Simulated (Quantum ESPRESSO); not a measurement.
Input and output of a self-consistent single point for ZrO₂ (Pca2_1, 12 atoms in the cell) (Quantum ESPRESSO)

Level of theory: PBEsol, PseudoDojo standard norm-conserving (PBESOL) pseudopotentials (plane waves; Quantum ESPRESSO).

The input file:

```fortran
&CONTROL
  calculation = 'scf'
  prefix = 'zro2'
  outdir = './out'
  pseudo_dir = './'
  tprnfor = .true.
  tstress = .true.
/
&SYSTEM
  ibrav = 8
  celldm(1) = 10.038365014
  celldm(2) = 0.96349806121
  celldm(3) = 0.96520906900
  nat = 12
  ntyp = 2
  ecutwfc = 85
  occupations = 'smearing'
  smearing = 'marzari-vanderbilt'
  degauss = 0.019992
/
&ELECTRONS
  conv_thr = 1.0d-10
  mixing_beta = 0.4
/
ATOMIC_SPECIES
Zr    91.2240  Zr.upf
O     15.9990  O.upf
ATOMIC_POSITIONS {crystal}
Zr    0.970000000    0.733000000    0.750000000
Zr    0.030000000    0.267000000    0.250000000
Zr    0.470000000    0.267000000    0.750000000
Zr    0.530000000    0.733000000    0.250000000
O     0.639000000    0.932000000    0.894000000
O     0.361000000    0.068000000    0.394000000
O     0.139000000    0.068000000    0.894000000
O     0.861000000    0.932000000    0.394000000
O     0.771000000    0.463000000    0.000000000
O     0.229000000    0.537000000    0.500000000
O     0.271000000    0.537000000    0.000000000
O     0.729000000    0.463000000    0.500000000
K_POINTS {automatic}
3 3 3  0 0 0
```

Output, abridged:

```
     G-vector sticks info
     --------------------
     sticks:   dense  smooth     PW     G-vecs:    dense   smooth      PW
     Sum        2623    2623    711                99599    99599   13987

     bravais-lattice index     =            8
     lattice parameter (alat)  =      10.0384  a.u.
     unit-cell volume          =     940.7218 (a.u.)^3
     number of atoms/cell      =           12
     number of atomic types    =            2
     number of electrons       =        96.00
     number of Kohn-Sham states=           58
     kinetic-energy cutoff     =      85.0000  Ry
     charge density cutoff     =     340.0000  Ry
     scf convergence threshold =      1.0E-10
     mixing beta               =       0.4000
     number of iterations used =            8  plain     mixing
     Exchange-correlation= PBESOL
                           (   1   4  10   8   0   0   0)

     crystal axes: (cart. coord. in units of alat)
               a(1) = (   1.000000   0.000000   0.000000 )
               a(2) = (   0.000000   0.963498   0.000000 )
               a(3) = (   0.000000   0.000000   0.965209 )

     reciprocal axes: (cart. coord. in units 2 pi/alat)
               b(1) = (  1.000000  0.000000  0.000000 )
               b(2) = (  0.000000  1.037885  0.000000 )
               b(3) = (  0.000000  0.000000  1.036045 )

     ./Zr.upf
     Pseudo is Norm-conserving + core correction, Zval = 12.0
     Using radial grid of 1604 points,  6 beta functions with:

     ./O.upf
     Pseudo is Norm-conserving + core correction, Zval =  6.0
     Using radial grid of  936 points,  5 beta functions with:

     atomic species   valence    mass     pseudopotential
     Zr               12.00    91.22400     Zr( 1.00)
     O                 6.00    15.99900     O ( 1.00)

      4 Sym. Ops. (no inversion) found ( 3 have fractional translation)

   Cartesian axes

     site n.     atom                  positions (alat units)
         1        Zr     tau(   1) = (   0.9700000   0.7062441   0.7239068  )
         2        Zr     tau(   2) = (   0.0300000   0.2572540   0.2413023  )
         3        Zr     tau(   3) = (   0.4700000   0.2572540   0.7239068  )
         4        Zr     tau(   4) = (   0.5300000   0.7062441   0.2413023  )
         5        O      tau(   5) = (   0.6390000   0.8979802   0.8628969  )
         6        O      tau(   6) = (   0.3610000   0.0655179   0.3802924  )
         7        O      tau(   7) = (   0.1390000   0.0655179   0.8628969  )
         8        O      tau(   8) = (   0.8610000   0.8979802   0.3802924  )
         9        O      tau(   9) = (   0.7710000   0.4460996   0.0000000  )
        10        O      tau(  10) = (   0.2290000   0.5173985   0.4826045  )
        11        O      tau(  11) = (   0.2710000   0.5173985   0.0000000  )
        12        O      tau(  12) = (   0.7290000   0.4460996   0.4826045  )

     number of k points=     8  Marzari-Vanderbilt smearing, width (Ry)=  0.0200
                       cart. coord. in units 2pi/alat
        k(    1) = (   0.0000000   0.0000000   0.0000000), wk =   0.0740741
        k(    2) = (   0.0000000   0.0000000   0.3453483), wk =   0.1481481
        k(    3) = (   0.0000000   0.3459616   0.0000000), wk =   0.1481481
        k(    4) = (   0.0000000   0.3459616   0.3453483), wk =   0.2962963
        k(    5) = (   0.3333333   0.0000000   0.0000000), wk =   0.1481481
        k(    6) = (   0.3333333   0.0000000   0.3453483), wk =   0.2962963
        k(    7) = (   0.3333333   0.3459616   0.0000000), wk =   0.2962963
        k(    8) = (   0.3333333   0.3459616   0.3453483), wk =   0.5925926

     Dense  grid:    99599 G-vectors     FFT dimensions: (  60,  60,  60)

     Initial potential from superposition of free atoms

     starting charge      95.9913, renormalised to      96.0000

     Self-consistent Calculation

     iteration #  1     ecut=    85.00 Ry     beta= 0.40
     Davidson diagonalization with overlap
     ethr =  1.00E-02,  avg # of iterations =  2.0

     total energy              =    -669.16659248 Ry
     estimated scf accuracy    <       4.14819172 Ry

     iteration #  2     ecut=    85.00 Ry     beta= 0.40
     Davidson diagonalization with overlap
     ethr =  4.32E-03,  avg # of iterations =  2.5

     total energy              =    -670.26810024 Ry
     estimated scf accuracy    <       0.23782823 Ry

     iteration #  3     ecut=    85.00 Ry     beta= 0.40
     Davidson diagonalization with overlap
     ethr =  2.48E-04,  avg # of iterations =  4.9

     total energy              =    -670.29685380 Ry
     estimated scf accuracy    <       0.05689253 Ry

   [... 10 blocks of this kind left out ...]

     iteration # 14     ecut=    85.00 Ry     beta= 0.40
     Davidson diagonalization with overlap
     ethr =  2.64E-13,  avg # of iterations =  4.9

     total energy              =    -670.31346311 Ry
     estimated scf accuracy    <          5.1E-10 Ry

     iteration # 15     ecut=    85.00 Ry     beta= 0.40
     Davidson diagonalization with overlap
     ethr =  2.64E-13,  avg # of iterations =  2.1

     End of self-consistent calculation

          k = 0.0000 0.0000 0.0000 ( 12413 PWs)   bands (ev):

   -36.8699 -36.8160 -36.8150 -36.8115 -15.4383 -15.4278 -15.4153 -15.0422
   -14.9784 -14.9595 -14.9427 -14.9267 -14.9052 -14.7896 -14.7749 -14.7657
    -6.7759  -5.6857  -5.5411  -5.5324  -4.8307  -4.7880  -4.7809  -4.6199
     5.6093   5.7101   5.8229   6.1989   6.3888   6.4161   7.7802   7.7951
     7.8882   7.9882   8.3112   8.4509   8.7287   8.7827   8.8987   9.2457
     9.3849   9.5578   9.6607   9.8135   9.9836  10.4720  10.6257  10.7780
    14.9892  15.0104  15.2196  15.5223  15.5489  15.7528  15.9809  16.2520
    16.4538  16.7607

          k = 0.0000 0.0000 0.3453 ( 12460 PWs)   bands (ev):

   -36.8553 -36.8261 -36.8157 -36.8152 -15.3388 -15.3236 -15.3111 -15.1599
   -15.0501 -14.9745 -14.9568 -14.9508 -14.8725 -14.8562 -14.8256 -14.8095
    -6.3496  -5.6289  -5.6008  -5.5567  -5.0244  -4.7926  -4.7874  -4.7869
     5.7790   6.0288   6.4124   6.4347   6.6744   7.1135   7.2014   7.2243
     7.4717   7.9425   8.1194   8.2898   8.6034   8.7027   8.8489   8.9222
     8.9922   9.4266   9.7500   9.8967  10.1523  10.4248  10.5180  10.5836
    14.6706  14.9199  15.0238  15.2825  15.8603  15.9350  15.9759  16.0433
    16.8658  17.0317

   [... 6 blocks of this kind left out ...]

     the Fermi energy is    12.3341 ev

!    total energy              =    -670.31346311 Ry
     estimated scf accuracy    <          6.8E-11 Ry
     smearing contrib. (-TS)   =       0.00000000 Ry
     internal energy E=F+TS    =    -670.31346311 Ry

     The total energy is F=E-TS. E is the sum of the following terms:
     one-electron contribution =    -110.30884027 Ry
     hartree contribution      =     113.07497662 Ry
     xc contribution           =    -145.92752472 Ry
     ewald contribution        =    -527.15207473 Ry

     convergence has been achieved in  15 iterations

     Forces acting on atoms (cartesian axes, Ry/au):

     atom    1 type  1   force =    -0.00405041    0.00843041    0.00385485
     atom    2 type  1   force =     0.00405041   -0.00843041    0.00385485
     atom    3 type  1   force =    -0.00405041   -0.00843041    0.00385485
     atom    4 type  1   force =     0.00405041    0.00843041    0.00385485
     atom    5 type  2   force =    -0.00603391    0.00534195   -0.00002460
     atom    6 type  2   force =     0.00603391   -0.00534195   -0.00002460
     atom    7 type  2   force =    -0.00603391   -0.00534195   -0.00002460
     atom    8 type  2   force =     0.00603391    0.00534195   -0.00002460
     atom    9 type  2   force =     0.00071170    0.00488060   -0.00383025
     atom   10 type  2   force =    -0.00071170   -0.00488060   -0.00383025
     atom   11 type  2   force =     0.00071170   -0.00488060   -0.00383025
     atom   12 type  2   force =    -0.00071170    0.00488060   -0.00383025

     Total force =     0.028725     Total SCF correction =     0.000005

          total   stress  (Ry/bohr**3)                   (kbar)     P=      -79.87
  -0.00050873   0.00000000   0.00000000          -74.84        0.00        0.00
   0.00000000  -0.00061429   0.00000000            0.00      -90.37        0.00
   0.00000000   0.00000000  -0.00050582            0.00        0.00      -74.41

   JOB DONE.
```

The run converged in 15 iterations.

The starting cell comes from a database of published, mostly measured structures (it also holds non-ambient and calculated ones), without a prior relaxation at this level. Its lattice was rescaled by a random factor within 2.5 % of one. With a pressure of about -8 GPa the cell is away from its equilibrium volume at this level.

Cost on one core of a shared machine: roughly 2 min.
